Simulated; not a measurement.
Take PbTiO₃ (space group P4mm, No. 99; a = 3.860 Å, c = 4.260 Å) as the base.

The other end (x = 1) is TiCO₃ (space group P4mm, No. 99; a hypothetical phase, not in the database extracts checked): 11.84 Å³/atom, gap 0.78 eV; this end may not be an ambient phase.

The values are results of PBEsol/PAW, spin-orbit coupling left out, not measurements.

For the base:

| Property | Value |
|---|---|
| Volume per atom | 12.70 Å³ |
| Band gap | 1.70 eV |

It is then changed as follows: a fraction x = 0.5 of the Pb sites is given to C, ordered in a cell of 10 atoms (starting symmetry Pmm2) and fully relaxed.

Starting cell:

```yaml
crystal:
  lattice:
    - [-3.81653, 0.00000, 0.00000]
    - [0.00000, 0.00000, -4.21165]
    - [0.00000, -7.63306, 0.00000]
  atoms:
    - { symbol: Ti, position: [0.50000, 0.53413, 0.75000] }
    - { symbol: Ti, position: [0.50000, 0.53413, 0.25000] }
    - { symbol: Pb, position: [0.00000, 0.99401, 0.00000] }
    - { symbol: C, position: [0.00000, 0.99401, 0.50000] }
    - { symbol: O, position: [0.50000, 0.12064, 0.75000] }
    - { symbol: O, position: [0.50000, 0.12064, 0.25000] }
    - { symbol: O, position: [0.50000, 0.62261, 0.00000] }
    - { symbol: O, position: [0.50000, 0.62261, 0.50000] }
    - { symbol: O, position: [0.00000, 0.62261, 0.75000] }
    - { symbol: O, position: [0.00000, 0.62261, 0.25000] }
```

### Question
What does the calculation give for the gap character after the change?

### Answer
The gap character (in this cell's own zone, which can be folded) is indirect, X → Y.

### Question
Estimate the effect on the volume per atom.

### Answer
The volume per atom goes up by 1.63 Å³, from 12.70 Å³ to 14.33 Å³.

### Question
How does this affect the band gap?

### Answer
The band gap drops by 0.91 eV, from 1.70 eV to 0.79 eV.

Each cell is one ordered arrangement of few atoms, which overstates ordering effects compared with a random alloy. Spin-orbit coupling, missing from the scalar runs, can matter with Pb. No phonon test of stability was made. The final runs are not spin-polarised. Under x(C) = 0.5, 10 atoms, Pmm2 the cell changed shape so far that it is another structure. k-point labels follow each cell's own Brillouin zone.
